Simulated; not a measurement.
Worked example: self-consistent single point of SrCd (Pm-3m, 2 atoms in the cell) in the unnamed code.

Level of theory: PBEsol with spin-orbit coupling, PAW files made with PBE (plane waves; the unnamed code).

```xyz
2
Lattice="4.0667 0.0000 0.0000 0.0000 4.0667 0.0000 0.0000 0.0000 4.0667" Properties=species:S:1:pos:R:3 pbc="T T T"
Sr     2.0334     2.0334     2.0334
Cd     0.0000     0.0000     0.0000
```

Reference input (self-consistent single point, DFT, PBEsol, plane waves, PAW files made with PBE): kpoints.mp_grid.grid = 11 11 11; hamiltonian.xc = pbesol; hamiltonian.pseudopotentials = {kind: paw} (an earlier, softer set of the program's PAW files); scf.occupations.method = fermi_dirac; scf.occupations.width = 0.1 eV. This run's input differs from it in these lines:

Unnamed-code input:
```diff
@@ -13,3 +13,6 @@
   xc: pbesol
-  pseudopotentials: { paw: { folder: ./paw }, kind: paw }
+  pseudopotentials: { paw: { folder: ./paw }, kind: paw_fr }
+magnetization:
+  noncollinear: true
+  spin_orbit: true
 scf:
```

Log, with long lists cut:

```
SCF iter   1: F=—  HF=-11681.485135 eV  |F-HF|=—  |Δ(HF+E_count)|=         —  Δρ=5.87e-2  dr2=3.79e0  dr2_m=0.00e0 (ungated)  ethr=3.10e-3  |M|=0.00e0 ∫|m|=0.00e0 μB  |m|>n=0.0e0 m-floor=0.0e0 τ_xc=0.0e0  β_m=0.30  ⟨swp⟩=11.5  Hψ=6328  notcnv=0
all-band conjugate gradients solve this SCF's bands
preconditioner: auto → Kerker (q_TF=auto, 2.385 Å⁻¹)
spin=Noncollinear: Kerker preconditioning applied to the charge; magnetization (m_x, m_y, m_z) channels mix plain (no charge-response kernel on spin).
   [... lines left out ...]
SCF iter   7: F=—  HF=-11680.233625 eV  |F-HF|=—  |Δ(HF+E_count)|=   6.71e-6  Δρ=4.55e-5  dr2=1.58e-6  dr2_m=0.00e0 (ungated)  ethr=1.92e-7  |M|=0.00e0 ∫|m|=0.00e0 μB  |m|>n=0.0e0 m-floor=0.0e0 τ_xc=0.0e0  β_m=0.98  ⟨swp⟩=2.8  Hψ=1640  notcnv=0  defer=8
SCF iter   8: F=-11680.233626 eV  HF=-11680.233626 eV  |F-HF|=2.63e-8  |Δ(HF+E_count)|=   5.96e-7  Δρ=1.03e-5  dr2=5.48e-8  dr2_m=0.00e0 (ungated)  ethr=3.33e-10  |M|=0.00e0 ∫|m|=0.00e0 μB  |m|>n=0.0e0 m-floor=0.0e0 τ_xc=0.0e0  ⟨swp⟩=7.4  Hψ=5622  notcnv=0
SCF 1 converged in 8 iterations: F = -11680.233626 eV  dr2 = 5.48e-8
Magnetization: |M| = 0.0000 μB,  M = (+0.0000, +0.0000, +0.0000) μB
Absolute magnetization: 0.0000 μB (∫|m|)
  site 0: m = (+0.0000, +0.0000, +0.0000) μB, |m| = 0.0000 μB  (R = 1.45 Å)
  site 1: m = (+0.0000, +0.0000, +0.0000) μB, |m| = 0.0000 μB  (R = 1.45 Å)
Free energy (F): -11680.233626 eV
Internal energy: -11680.181866 eV  (E = F + TS)
E sigma→0 (E₀):  -11680.207746 eV
Entropy (-TS):   -0.051760 eV (-25.880 meV/atom)
Fermi energy:    8.545514 eV
--- Forces (eV/Å), atoms counted from 1 ---
  atom   1  Sr    -0.00000000     0.00000000    -0.00000000
  atom   2  Cd     0.00000000    -0.00000000    -0.00000000
--- Stress (GPa, compression-positive) ---
       -1.581518       0.000000       0.000000
        0.000000      -1.581518       0.000000
        0.000000       0.000000      -1.581518
  P = ⅓ Tr σ = -1.5815 GPa (-15.815 kbar)
  The stress holds the Pulay correction. Without it, at fixed plane waves, as pw.x and ABINIT print it: P = -1.6147 GPa
```

The run converged in 8 iterations. Against the reference run the pressure hardly changes (-1.55 to -1.58 GPa).

The starting cell comes from a database of computed structures (which also holds hypothetical and non-ambient phases and stackings), without a prior relaxation at this level. Its lattice was rescaled by a random factor within 2.5 % of one. The unnamed code's pressure includes its estimate of the finite-basis (Pulay) stress.

Cost on one core of a shared machine: roughly 40 s.
